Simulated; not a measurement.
Starting geometry of a relaxation of a model of amorphous Nb$_{24}$O$_{24}$, as a machine-learned potential (CHGNet) left it. It is a model cell: composition and starting density were chosen by hand, and all elements were melted together. Formal charges leave 72 electrons over.

```
NbO
1.0
    8.58886     0.00000     0.00000
    0.00000     8.58886     0.00000
    0.00000     0.00000     8.58886
Nb O
24 24
Direct
  0.27460   0.03986   0.96201
  0.36319   0.60472   0.44874
  0.35129   0.27474   0.20716
  0.84469   0.51089   0.92518
  0.03029   0.16364   0.17705
  0.12494   0.72044   0.91471
  0.88778   0.72627   0.19089
  0.94751   0.95142   0.47242
  0.39108   0.29306   0.54517
  0.14317   0.38097   0.93064
  0.47523   0.33988   0.90331
  0.60547   0.03962   0.02622
  0.02294   0.62548   0.51229
  0.93016   0.99373   0.82680
  0.23211   0.99823   0.64158
  0.63084   0.50095   0.65876
  0.65063   0.78390   0.82777
  0.64607   0.10962   0.70497
  0.62956   0.43468   0.32288
  0.61888   0.10595   0.36184
  0.11065   0.49990   0.22042
  0.21595   0.85328   0.25570
  0.39081   0.60867   0.09029
  0.67225   0.75933   0.42473
  0.71239   0.32216   0.82061
  0.20775   0.45616   0.54738
  0.44566   0.75114   0.27956
  0.46566   0.95720   0.81208
  0.75871   0.88671   0.63518
  0.68600   0.90020   0.23002
  0.99580   0.93258   0.23493
  0.01611   0.53722   0.76307
  0.30473   0.54754   0.86151
  0.50253   0.71448   0.61949
  0.59142   0.56470   0.91659
  0.88198   0.76203   0.91179
  0.08751   0.80423   0.66864
  0.65144   0.29091   0.52809
  0.45065   0.05188   0.53594
  0.85769   0.15756   0.34720
  0.83269   0.08296   0.03084
  0.80058   0.54012   0.48861
  0.60709   0.26182   0.14205
  0.78186   0.50757   0.15648
  0.41117   0.02981   0.19110
  0.03111   0.12486   0.63198
  0.29319   0.22540   0.76630
  0.07229   0.15776   0.93452
```

Level of theory: PBE, scalar-relativistic without spin-orbit coupling (plane waves to 420 eV, PAW). Sampling: one k-point at (1/4, 1/4, 1/4); Fermi-Dirac width 0.1 eV; no spin polarisation. One k-point is coarse where levels lie close to the Fermi energy, as here: forces can move by some tenths of an eV/Å on a denser mesh. The cell may change its volume, not its shape.

Bonds are counted up to Nb-Nb 3.12 Å, Nb-O 2.58 Å, O-O 1.58 Å. Two cations that share two anions don't count as bonded, nor two that share one unless they lie closer than Nb-Nb 3.04 Å.

Task: What does the relaxation do?

Result: The energy falls by 108 meV/atom in 20 steps, and the largest force component goes from 1.92 to 0.022 eV/Å. Self-consistency was reached. The volume changes by +1.1 %, to 640.4 Å³ (the energy change holds a step of up to some meV/atom where a fresh plane-wave basis is taken at the new cell). Stress components of up to 1.4 GPa stay. Mean coordination at one set of cut-offs (metal atoms count anions alone where O, N, F or Cl are present): Nb 4.17 to 3.83, O 4.17 to 3.83. A later run seeded with moments lost them.

Task: How do the atoms move (Å, apart from the cell's own change and a common shift)?

Result: 
```json
[
 {"atom": "O42", "dx": "0.40", "dy": "-0.68", "dz": "0.14"},
 {"atom": "O33", "dx": "-0.12", "dy": "0.68", "dz": "0.27"},
 {"atom": "Nb6", "dx": "0.05", "dy": "0.28", "dz": "0.63"},
 {"atom": "Nb15", "dx": "-0.09", "dy": "-0.26", "dz": "-0.60"},
 {"atom": "Nb13", "dx": "0.07", "dy": "-0.40", "dz": "0.39"},
 {"atom": "Nb7", "dx": "-0.52", "dy": "0.02", "dz": "-0.10"},
 {"atom": "O37", "dx": "-0.36", "dy": "-0.06", "dz": "-0.37"},
 {"atom": "O44", "dx": "0.47", "dy": "-0.22", "dz": "0.08"},
 {"atom": "Nb24", "dx": "-0.44", "dy": "0.14", "dz": "0.02"},
 {"atom": "Nb10", "dx": "0.37", "dy": "0.25", "dz": "0.06"},
 {"atom": "O26", "dx": "0.22", "dy": "0.09", "dz": "0.37"},
 {"atom": "Nb11", "dx": "0.35", "dy": "-0.24", "dz": "0.01"},
 {"atom": "Nb2", "dx": "-0.09", "dy": "-0.26", "dz": "-0.28"},
 {"atom": "Nb19", "dx": "0.38", "dy": "0.04", "dz": "0.03"},
 {"atom": "O32", "dx": "0.04", "dy": "-0.34", "dz": "0.15"},
 {"atom": "Nb23", "dx": "0.32", "dy": "0.19", "dz": "0.02"},
 {"atom": "O46", "dx": "-0.15", "dy": "-0.33", "dz": "-0.01"},
 {"atom": "O47", "dx": "0.16", "dy": "0.16", "dz": "0.26"},
 {"atom": "O34", "dx": "0.12", "dy": "-0.23", "dz": "0.13"},
 {"atom": "O43", "dx": "-0.17", "dy": "0.22", "dz": "0.10"},
 {"atom": "Nb5", "dx": "-0.24", "dy": "-0.09", "dz": "-0.12"},
 {"atom": "Nb22", "dx": "0.04", "dy": "0.27", "dz": "-0.07"},
 {"atom": "O25", "dx": "0.20", "dy": "-0.01", "dz": "-0.19"},
 {"atom": "O48", "dx": "-0.02", "dy": "0.27", "dz": "-0.02"},
 {"atom": "O38", "dx": "-0.22", "dy": "-0.12", "dz": "-0.10"},
 {"atom": "Nb1", "dx": "0.05", "dy": "0.25", "dz": "-0.01"},
 {"atom": "Nb3", "dx": "-0.04", "dy": "0.24", "dz": "0.05"},
 {"atom": "O41", "dx": "-0.11", "dy": "0.17", "dz": "-0.13"},
 {"atom": "Nb12", "dx": "-0.02", "dy": "-0.23", "dz": "-0.05"},
 {"atom": "O27", "dx": "-0.16", "dy": "0.14", "dz": "0.10"},
 {"atom": "Nb8", "dx": "-0.17", "dy": "-0.05", "dz": "-0.13"},
 {"atom": "O36", "dx": "0.12", "dy": "0.18", "dz": "-0.01"},
 {"atom": "Nb9", "dx": "-0.04", "dy": "-0.08", "dz": "0.20"},
 {"atom": "Nb21", "dx": "-0.16", "dy": "0.13", "dz": "-0.05"},
 {"atom": "O31", "dx": "-0.14", "dy": "-0.15", "dz": "-0.07"},
 {"atom": "Nb20", "dx": "-0.14", "dy": "0.04", "dz": "-0.15"},
 {"atom": "O29", "dx": "-0.14", "dy": "-0.05", "dz": "-0.13"},
 {"atom": "Nb14", "dx": "0.09", "dy": "0.16", "dz": "0.09"},
 {"atom": "O45", "dx": "-0.06", "dy": "0.16", "dz": "-0.07"},
 {"atom": "Nb16", "dx": "0.06", "dy": "-0.10", "dz": "-0.14"},
 {"atom": "Nb4", "dx": "0.01", "dy": "0.18", "dz": "0.02"},
 {"atom": "O39", "dx": "0.02", "dy": "-0.14", "dz": "-0.10"},
 {"atom": "Nb17", "dx": "0.11", "dy": "-0.12", "dz": "-0.05"},
 {"atom": "O30", "dx": "-0.07", "dy": "0.14", "dz": "-0.05"},
 {"atom": "O40", "dx": "-0.11", "dy": "-0.03", "dz": "-0.10"},
 {"atom": "Nb18", "dx": "-0.01", "dy": "-0.07", "dz": "-0.13"},
 {"atom": "O28", "dx": "0.11", "dy": "0.01", "dz": "0.09"},
 {"atom": "O35", "dx": "-0.01", "dy": "-0.14", "dz": "0.04"}
]
```
